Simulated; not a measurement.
Cell and atoms of amorphous Si24O51Cr2:

```
CELL_PARAMETERS angstrom
     10.75166    -0.01114    -0.33904
     -0.01114    10.02660    -0.14149
     -0.33904    -0.14149    10.67861
ATOMIC_POSITIONS crystal
  Si 0.22920 0.48079 0.12597
  Si 0.98307 0.58847 0.07454
  Si 0.62758 0.82889 0.78892
  Si 0.18767 0.36614 0.37481
  Si 0.50978 0.63685 0.45803
  Si 0.92303 0.40541 0.46496
  Si 0.25564 0.97906 0.98517
  Si 0.87980 0.67286 0.33216
  Si 0.48829 0.43367 0.06511
  Si 0.88208 0.97237 0.39769
  Si 0.60080 0.66100 0.20918
  Si 0.63751 0.89339 0.53143
  Si 0.92035 0.36275 0.74849
  Si 0.52460 0.16500 0.20876
  Si 0.12143 0.84773 0.77514
  Si 0.88982 0.28764 0.01221
  Si 0.88885 0.67661 0.82468
  Si 0.42502 0.08313 0.44590
  Si 0.40785 0.42442 0.78514
  Si 0.14269 0.19926 0.13319
  Si 0.36375 0.69473 0.69223
  Si 0.78956 0.20758 0.25403
  Si 0.45963 0.36326 0.52497
  Si 0.53396 0.90800 0.03927
  O  0.91757 0.69200 0.97670
  O  0.93253 0.82073 0.37821
  O  0.75546 0.96036 0.47095
  O  0.31324 0.35803 0.46829
  O  0.20779 0.05423 0.11132
  O  0.60520 0.51546 0.13559
  O  0.56762 0.04064 0.12306
  O  0.86480 0.31806 0.34411
  O  0.49244 0.67640 0.31028
  O  0.21014 0.32677 0.07239
  O  0.57901 0.77363 0.10661
  O  0.10341 0.99943 0.71432
  O  0.50883 0.94971 0.46506
  O  0.65162 0.93420 0.67982
  O  0.50106 0.20718 0.51946
  O  0.87187 0.35331 0.59753
  O  0.74504 0.72443 0.79642
  O  0.36727 0.52532 0.09317
  O  0.99106 0.06120 0.47627
  O  0.53512 0.47470 0.44834
  O  0.41441 0.11988 0.29713
  O  0.31088 0.30444 0.75816
  O  0.00661 0.18949 0.05480
  O  0.99010 0.76689 0.75306
  O  0.61480 0.91750 0.91640
  O  0.27705 0.09075 0.88259
  O  0.85002 0.05795 0.27135
  O  0.89110 0.56392 0.44345
  O  0.49237 0.75644 0.75892
  O  0.92573 0.44038 0.05136
  O  0.62709 0.72909 0.51901
  O  0.21010 0.48567 0.27710
  O  0.05781 0.29722 0.75808
  O  0.84803 0.28456 0.86047
  O  0.33124 0.56482 0.77221
  O  0.15281 0.86952 0.92524
  O  0.47549 0.28675 0.12266
  O  0.73564 0.68572 0.28191
  O  0.07522 0.39306 0.46715
  O  0.13235 0.58269 0.05595
  O  0.38848 0.66496 0.54276
  O  0.49731 0.41974 0.91403
  O  0.96503 0.63144 0.21850
  O  0.38373 0.89740 0.01357
  O  0.28776 0.05180 0.49508
  O  0.64700 0.21039 0.29699
  O  0.49714 0.41615 0.66807
  O  0.91136 0.52284 0.78086
  O  0.78197 0.24293 0.10429
  O  0.23864 0.78767 0.69992
  O  0.14759 0.23238 0.28586
  Cr 0.13735 0.04447 0.55681
  Cr 0.18961 0.18733 0.76776
```

Methods: PBE, scalar-relativistic without spin-orbit coupling; r2SCAN, scalar-relativistic without spin-orbit coupling; HSE06, scalar-relativistic without spin-orbit coupling. Neutral PBE cell, which sets geometry, pressure and energy: sampling: a 2×2×2 Γ-centred mesh; Fermi-Dirac width 0.01 eV; collinear spin, started from moments on atoms; no Hubbard U, moments started parallel, and no other order was tried. In the spin-polarised cell the level spacing at the Fermi energy can part levels of unlike spin. Exact exchange is cut at the faces of this 10 Å cell, which leaves hybrid gaps a finite-size error.

Preparation: random packing, a CHGNet melt and quench, and a DFT relaxation. O atoms were pushed apart during the dynamics, to hinder bonds among them. The hot cell started wider than the set density and was brought back towards it in steps. It is the lowest in DFT energy of 3 quenches. It is a model cell: composition and starting density were chosen by hand, and all elements were melted together. No dispersion term was used. The simulated quench is rapid and tends to freeze in more defects than a deposited or slowly cooled glass has. A cell of this size samples the disorder only roughly. The volume was held where the preparation left it and the shape relaxed.

### Question
Give the pressure and the spacing of the highest filled and lowest empty levels.

### Answer

```yaml
Pressure on a 2×2×2 Γ-centred mesh: 0.50 GPa
Largest force and stress component on that mesh (the relaxation ran on the zone centre alone): 0.03 eV/Å and 0.5 GPa
Level spacing at the Fermi energy on a 2×2×2 Γ-centred mesh (PBE): 0.46 eV
Level spacing at the Fermi energy at the zone centre (PBE): 0.49 eV
Level spacing at the Fermi energy at the zone centre (r2SCAN): 0.90 eV
Level spacing at the Fermi energy at the zone centre (HSE06, which ended in another spin state, with a net moment of 4 μB, so the change from PBE and r2SCAN is not the functional's alone; no search for a lower state was made): 2.81 eV
Distance between the nearest levels spread over more than a fifth of the atoms or a third of the atoms of their main element (six at least) (PBE, zone centre): 5.57 eV
net_moment (PBE and r2SCAN): 0.00 μB (unpaired spins of both signs, a broken-symmetry state)
```

### Question
At PBE and the zone centre, how localised are the states just below and above the Fermi level (participation number: the atoms over which a state spreads)?

### Answer
The highest filled state is spread over 2.1 atoms' worth, largest on Cr77, with weights by element (charge in smoothed Voronoi cells) Cr 0.68, O 0.30, Si 0.03. The lowest empty state is spread over 2.4 atoms' worth, largest on Cr76, with weights by element (charge in smoothed Voronoi cells) Cr 0.67, O 0.30, Si 0.03.

At PBE the levels at both edges of the gap are localised (band-tail or defect states), and the nearest spread-out levels lie 5.6 eV apart at the zone centre.

Bonds are counted up to Si-Si 2.60 Å, Si-O 1.90 Å, Si-Cr 2.75 Å, O-O 1.58 Å, O-Cr 2.46 Å, Cr-Cr 3.06 Å. Two cations that share two anions don't count as bonded, nor two that share one unless they lie closer than Si-Si 2.38 Å, Si-Cr 2.68 Å, Cr-Cr 2.97 Å.
